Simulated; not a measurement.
Output of an unnamed-code run (abridged):

```
WARN dft: RAYON_NUM_THREADS=1 ignored (pool sized by the plan → 1); use --threads N
basis.fft_grid_basis auto: the FFT boxes are laid along the combinations [[1, 0, -1], [0, 1, -1], [0, 0, 1]] of the cell's own vectors, 3.587, 3.587 and 6.472 …
Pseudopotentials: kind: paw
Pseudopotential: Y, paw, valence charge 11
Pseudopotential: Sc, paw, valence charge 11
Pseudopotential: O, paw, valence charge 6
Crystal: 4 atoms, lattice volume = 68.308 Å³
Basis set: ecut = 420.4159175005146 eV, 1311 PW (Γ), FFT grids on a1−a3, a2−a3, a3, exchange–correlation on 48×48×90 points (8 copies of the dense FFT grid, shifted against one another)
Bands: 21, of which v1, the nominal top of the filled ones, is band 17 counted from 1 (16 counted from 0)
Symmetry: 12 space group operations
Space group: R-3m (ITA 166), of the structure as read, at distance tolerance 4.1e-5 Å
k-points: 85 of 729
PAW frozen core: Y, regenerated for the run's functional, and the local potential with it
PAW frozen core: Sc, regenerated for the run's functional, and the local potential with it
PAW frozen core: O, regenerated for the run's functional, and the local potential with it
Initial density: superposition of atomic densities (chi_scale 0.1, normalization cell, long waves kept (reshape's long-wave potential 0.18 eV rms))
Initial wavefunctions: pseudopotential atomic-orbital guess
Eigensolver: davidson
Functional: x = pbesol(κ = 0.804, μ = 0.12345679012345678), c = pbesol(β = 0.046)
SCF iter   1: F=—  HF=-7035.888997 eV  |F-HF|=—  |Δ(HF+E_count)|=         —  Δρ=7.78e-2  dr2=5.85e0  ethr=3.10e-3  ⟨swp⟩=4.1  Hψ=7489  notcnv=0
all-band conjugate gradients solve this SCF's bands
preconditioner: auto → Kerker (q_TF=auto, 2.429 Å⁻¹)
SCF iter   2: F=—  HF=-7035.289328 eV  |F-HF|=—  |Δ(HF+E_count)|=   6.00e-1  Δρ=3.15e-2  dr2=1.63e0  ethr=3.10e-3  ⟨swp⟩=2.1  Hψ=3432  notcnv=0
SCF iter   3: F=—  HF=-7035.086829 eV  |F-HF|=—  |Δ(HF+E_count)|=   2.02e-1  Δρ=1.18e-2  dr2=3.38e-1  ethr=3.10e-3  ⟨swp⟩=2.1  Hψ=2830  notcnv=0
SCF iter   4: F=—  HF=-7035.029140 eV  |F-HF|=—  |Δ(HF+E_count)|=   5.77e-2  Δρ=3.92e-3  dr2=5.54e-2  ethr=9.95e-4  ⟨swp⟩=2.6  Hψ=2980  notcnv=0
SCF iter   5: F=—  HF=-7035.017750 eV  |F-HF|=—  |Δ(HF+E_count)|=   1.14e-2  Δρ=1.76e-3  dr2=6.12e-3  ethr=1.63e-4  ⟨swp⟩=2.2  Hψ=2831  notcnv=0
SCF iter   6: F=—  HF=-7035.016167 eV  |F-HF|=—  |Δ(HF+E_count)|=   1.58e-3  Δρ=5.68e-4  dr2=3.38e-4  ethr=1.80e-5  ⟨swp⟩=2.3  Hψ=2791  notcnv=0
SCF iter   7: F=—  HF=-7035.016132 eV  |F-HF|=—  |Δ(HF+E_count)|=   3.51e-5  Δρ=1.61e-4  dr2=2.01e-5  ethr=9.93e-7  ⟨swp⟩=2.0  Hψ=2527  notcnv=0
SCF iter   8: F=—  HF=-7035.016167 eV  |F-HF|=—  |Δ(HF+E_count)|=   3.58e-5  Δρ=3.17e-5  dr2=1.34e-6  ethr=5.93e-8  ⟨swp⟩=2.6  Hψ=3242  notcnv=0
SCF iter   9: F=-7035.016167 eV  HF=-7035.016167 eV  |F-HF|=5.55e-9  |Δ(HF+E_count)|=   1.21e-7  Δρ=8.21e-6  dr2=6.17e-8  ethr=2.94e-10  ⟨swp⟩=4.2  Hψ=8116  notcnv=0
SCF 1 converged in 9 iterations: F = -7035.016167 eV  dr2 = 6.17e-8
SCF converged after 9 iterations
Free energy (F): -7035.016167 eV
Harris-Foulkes:  -7035.016167 eV  (|F-HF|=5.55e-9)
Internal energy: -7034.984720 eV  (E = F + TS)
E sigma→0 (E₀):  -7035.000443 eV
Entropy (-TS):   -0.031448 eV (-7.862 meV/atom)
Fermi energy:    9.900686 eV
--- Per-component energies (eV) ---
  E_band       = -295.502075
  E_kinetic    = 859.047186
  E_local      = -2272.170039  (includes V_loc(G=0)·N_el)
  E_nonlocal   = 274.712442
  E_hartree    = 816.080688
  E_xc         = -404.819093
  E_vxc        = -492.868365  (∫ρ·V_xc dr)
  E_paw        = -4043.205468  (= ΣΔE_a)
  E_vpaw       = -296.388276  (= ΣTr[D̂ρ^β])
  E_aug_tail   = 0.001632  (compensation charges beyond the density's cutoff)
  E_ewald      = -2264.980442
  E_core_change = 0.348374  (= ΣΔE_core)
  E_smearing   = -0.031448  (= −TS)
  E_closure    = 0.000000  (closes the sum)
  Σ components = -7035.016167   (vs F -7035.016167, Δ=0.00e0)
--- Forces (eV/Å), atoms counted from 1 ---
  atom   1  Y      0.00000000     0.00000000     0.00000000
  atom   2  Sc    -0.00000000    -0.00000000     0.00000000
  atom   3  O      0.00000000     0.00000000     0.01147426
  atom   4  O      0.00000000    -0.00000000    -0.01147426
  max |Σ_I F_I| component: 1.73e-18 eV/Å
--- Stress (GPa, compression-positive) ---
       -4.533399       0.000000       0.000000
        0.000000      -4.533399      -0.000000
        0.000000      -0.000000      -6.061349
  P = ⅓ Tr σ = -5.0427 GPa (-50.427 kbar)
  The stress holds the Pulay correction. Without it, at fixed plane waves, as pw.x and ABINIT print it: P = -5.2494 GPa
--- Band table (eV; the first three rows and the last of 85) ---
  k-point 0: bands = ["-39.8708", "-32.9743", "-18.7249", "-18.5622", "-18.5622", "-13.3987", "-12.8082", "-12.8082", "-9.5138", "-8.0517", "3.2226", "4.0941", "4.0941", "5.8983", "6.1217", "6.1217", "6.8299", "10.9875", "10.9875", "12.1768", "12.1768"]
  k-point 1: bands = ["-39.8694", "-32.9672", "-18.7219", "-18.5760", "-18.5656", "-13.3659", "-12.9722", "-12.8252", "-9.3314", "-8.1393", "3.3401", "4.0926", "4.1808", "5.6664", "6.0101", "6.0340", "7.2628", "10.8431", "11.1491", "11.9057", "12.2056"]
  k-point 2: bands = ["-39.8659", "-32.9491", "-18.7143", "-18.6109", "-18.5740", "-13.3695", "-13.2365", "-12.8679", "-8.9446", "-8.3460", "3.6349", "4.1362", "4.4012", "5.0309", "5.8272", "6.1356", "7.9793", "10.5546", "11.5336", "11.5787", "12.2808"]
  k-point 84: bands = ["-39.8694", "-32.9673", "-18.7160", "-18.5761", "-18.5655", "-13.4166", "-12.9614", "-12.8254", "-8.9611", "-8.5160", "3.9886", "4.3176", "4.3388", "4.9993", "5.5981", "5.7878", "7.3900", "10.9102", "11.2576", "11.3756", "12.5356"]
```

The structure:

```xyz
4
Lattice="1.7933 1.0353 6.1318 -1.7933 1.0353 6.1318 0.0000 -2.0707 6.1318" Properties=species:S:1:pos:R:3 pbc="T T T"
Y      0.0000     0.0000     9.1977
Sc     0.0000     0.0000     0.0000
O      0.0000     0.0000     2.0231
O      0.0000     0.0000    16.3723
```

Question: What input produced this log?

Answer: Other spellings and defaults could give the same log, and not every line can be read from it. The input that was run (DFT, PBEsol, plane waves, PAW files made with PBE):

Unnamed-code input:
```yaml
crystal:
  lattice:
    - [1.79327500, 1.03534800, 6.13181300]
    - [-1.79327500, 1.03534800, 6.13181300]
    - [0.00000000, -2.07069600, 6.13181300]
  atoms:
    - { symbol: Y, position: [0.50000000, 0.50000000, 0.50000000] }
    - { symbol: Sc, position: [0.00000000, 0.00000000, 0.00000000] }
    - { symbol: O, position: [0.10997900, 0.10997900, 0.10997900] }
    - { symbol: O, position: [0.89002100, 0.89002100, 0.89002100] }
basis:
  ecutwfc: 30.9 Ry
kpoints:
  mp_grid: { grid: [9, 9, 9] }
hamiltonian:
  xc: pbesol
  pseudopotentials: { paw: { folder: ./paw }, kind: paw }
scf:
  occupations: { method: fermi_dirac, width: 0.0073 Ry }
output:
  forces: true
  eigenvalues: true
  stress: true
```

The starting cell comes from a database of computed structures (which also holds hypothetical and non-ambient phases and stackings), without a prior relaxation at this level. With a pressure of about -5 GPa the cell is away from its equilibrium volume at this level. The unnamed code's pressure includes its estimate of the finite-basis (Pulay) stress.

The unnamed code is an electronic-structure program.
